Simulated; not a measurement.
Band offset of CsPbBr3/CsSnBr3 (001) on CsSnBr3 by the potential line-up, from a (001) superlattice of 4 unit cells of CsPbBr3 and 4 of CsSnBr3 (both in the cubic perovskite type), in-plane lattice that of CsSnBr3 strained by -2 %; the cell holds Cs8Br24Pb4Sn4 (CsPbBr3 and CsSnBr3 held in this type, which need not be the stable form; untilted and non-polar, as the cell's symmetry holds it, where a distortion can lie lower). Offsets are the edge of CsSnBr3 less that of CsPbBr3.

Values marked by level come from PBE (plane waves to 420 eV, PAW); HSE06 (plane waves to 420 eV, PAW). Geometries and values that name no level are of the first. No spin–orbit coupling; it would lower the conduction edges strongly, that of the lead compound more than that of the tin one. Its k-point mesh 6×6×1, Fermi–Dirac width 0.01 eV. HSE06 ran on meshes of its own (4×4×3, 4×4×4); its edges and gaps are taken over the mesh and over extra points off it, mostly where PBE has its edges.

```
quantity (eV)                                        CsPbBr3  CsSnBr3
---------------------------------------------------  -------  -------
valence edge over the bulk's mean potential (HSE06)    1.024    1.551
conduction edge over the same (HSE06)                  2.854    2.318
```

In the superlattice the mean electrostatic potential energy in CsSnBr3 lies +0.445 eV against that in CsPbBr3 (PBE).

Task: Work out the offsets and the type of alignment.

Result: Valence: 1.551 − (1.024) + (+0.445) = +0.972 eV. Conduction: 2.318 − (2.854) + (+0.445) = -0.091 eV. Without spin–orbit coupling the junction comes out as type I (straddling). The conduction offset is so small that spin–orbit coupling, which lowers the conduction edge of CsPbBr3 the more, can reverse its sign and make the junction type II (staggered).
